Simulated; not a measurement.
# ZnSnP2, pressure series

Start from ZnSnP2 in the chalcopyrite structure (space group I-42d, No. 122; a = 5.702 Å, c = 11.436 Å).

Cell and atoms are relaxed at each pressure.

Method: PBE, scalar-relativistic without spin-orbit coupling.

```csv
change,gap character,density,band gap
base,direct at Γ,4.40 g/cm³,0.68 eV
pressure −2 GPa,direct at Γ,4.25 g/cm³,0.52 eV
pressure −1 GPa,direct at Γ,4.33 g/cm³,0.60 eV
pressure 1.8 GPa,direct at Γ,4.51 g/cm³,0.81 eV
pressure 4.2 GPa,direct at Γ,…,0.95 eV
pressure 9 GPa,…,4.90 g/cm³,1.16 eV
pressure 18 GPa,–,5.28 g/cm³,…
pressure 45 GPa,"indirect, Γ → M",6.11 g/cm³,0.49 eV
pressure 60 GPa,"indirect, Γ → M",6.47 g/cm³,0.22 eV
```

**Question.** Complete the table.

**Answer.** 
- pressure 4.2 GPa, density: 4.65 g/cm³
- pressure 9 GPa, gap character: indirect, Γ → M–S (33 % along)
- pressure 18 GPa, band gap: 0.98 eV

Load acts through the strain it causes; cell and atoms are relaxed under it. No phonon test of stability was made. Competing high-pressure phases were not computed. The zero or small gap of ZnSnP2 under pressure 60 GPa can change with the level of theory.
